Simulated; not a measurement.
Input for Zr-slab alone, frozen as in the stack:

Input:
```yaml
crystal:
  lattice:
    - [5.690612763, -0.000000029, 0.0]
    - [-2.845306357, 4.92821523, 0.0]
    - [0.0, 0.0, 31.94]
  atoms:
    - { symbol: Zr, position: [0.666666667, 0.333333333, 0.473096368] }
    - { symbol: Zr, position: [1.0, 1.0, 0.473096368] }
    - { symbol: Zr, position: [0.333333333, 0.666666667, 0.473096368] }
    - { symbol: Zr, position: [0.666666667, 1.0, 0.549022249] }
    - { symbol: Zr, position: [0.0, 0.666666667, 0.549022249] }
    - { symbol: Zr, position: [0.333333333, 0.333333333, 0.549022249] }
    - { symbol: Zr, position: [0.666666667, 0.333333333, 0.629524715] }
    - { symbol: Zr, position: [1.0, 1.0, 0.629524715] }
    - { symbol: Zr, position: [0.333333333, 0.666666667, 0.629524715] }
    - { symbol: Zr, position: [0.666666667, 1.0, 0.703781538] }
    - { symbol: Zr, position: [0.0, 0.666666667, 0.703781538] }
    - { symbol: Zr, position: [0.333333333, 0.333333333, 0.703781538] }
  symmetry: { detect: true }
basis:
  ecutwfc: 420
  ecutrho_ratio: 4
  xc_grid: 2
kpoints:
  mp_grid: { grid: [9, 9, 1] }
hamiltonian:
  xc: pbe
  dispersion: d3bj
  pseudopotentials: { kind: paw }
scf:
  n_extra_bands: 25
  occupations: { method: fermi_dirac, width: 0.05 }
output:
  forces: true
  eigenvalues: true
efield:
  axis: 3
  dipole_correction: true
```

All values below come from PBE+D3(BJ) (plane waves to 420 eV, PAW). Scalar-relativistic, without spin–orbit coupling. Its k-point mesh 9×9×1, Fermi–Dirac width 0.05 eV. A dipole correction is on.

Write the closing report of this run, without the band table and long remarks, to eight decimals at most.


```
SCF converged after 8 iterations
Free energy (F): -50205.097193 eV
Harris-Foulkes:  -50205.097193 eV  (|F-HF|=8.37e-9)
Internal energy: -50204.938772 eV  (E = F + TS)
E sigma→0 (E₀):  -50205.017983 eV
Entropy (-TS):   -0.158421 eV (-13.202 meV/atom)
Fermi energy:    1.622115 eV
Dipole field:    D = 0.000523 V/Å  (p = 0.002590 e·Å, saw-weighted, corrected)
Work function:   Φ+ = 4.1154 eV   Φ− = 4.1322 eV
Levels:          The Fermi level and band energies are counted from a zero that moves with the ramp; work functions are not
--- Per-component energies (eV) ---
  E_band       = -2945.055104
  E_kinetic    = 3978.025326
  E_local      = -180495.603336  (includes V_loc(G=0)·N_el)
  E_nonlocal   = 970.686856
  E_hartree    = 87922.633146
  E_xc         = -1928.665020
  E_vxc        = -2276.004060  (∫ρ·V_xc dr)
  E_paw        = -35450.015314  (= ΣΔE_a)
  E_vpaw       = -967.463871  (= ΣTr[D̂ρ^β])
  E_aug_tail   = 0.000293  (compensation charges beyond the density's cutoff)
  E_efield     = 0.000001  (sawtooth field / dipole correction)
  E_vefield    = -0.001003  (∫n·V_field dr)
  E_ewald      = 74802.694497
  E_disp       = -4.695221  (pairwise vdW)
  E_smearing   = -0.158421  (= −TS)
  E_closure    = 0.000000  (closes the sum)
  Σ components = -50205.097193   (vs F -50205.097193, Δ=0.00e0)
--- Forces (eV/Å), atoms counted from 1 ---
  atom   1  Zr    0.00000000    0.00000000     0.26307008
  atom   2  Zr    0.00000000     0.00000000     0.26307008
  atom   3  Zr    0.00000000    0.00000000     0.26307008
  atom   4  Zr    0.00000000    0.00000000    -0.37228693
  atom   5  Zr    0.00000000    0.00000000    -0.37228693
  atom   6  Zr    0.00000000    0.00000000    -0.37228693
  atom   7  Zr     0.00000000    0.00000000     0.11248327
  atom   8  Zr     0.00000000     0.00000000     0.11248327
  atom   9  Zr     0.00000000     0.00000000     0.11248327
  atom  10  Zr    0.00000000     0.00000000    -0.00325272
  atom  11  Zr    0.00000000     0.00000000    -0.00325272
  atom  12  Zr    0.00000000     0.00000000    -0.00325272
  max |Σ_I F_I| component: 4.11e-5 eV/Å
```

Cost: around 2.1 core-minutes (rough).
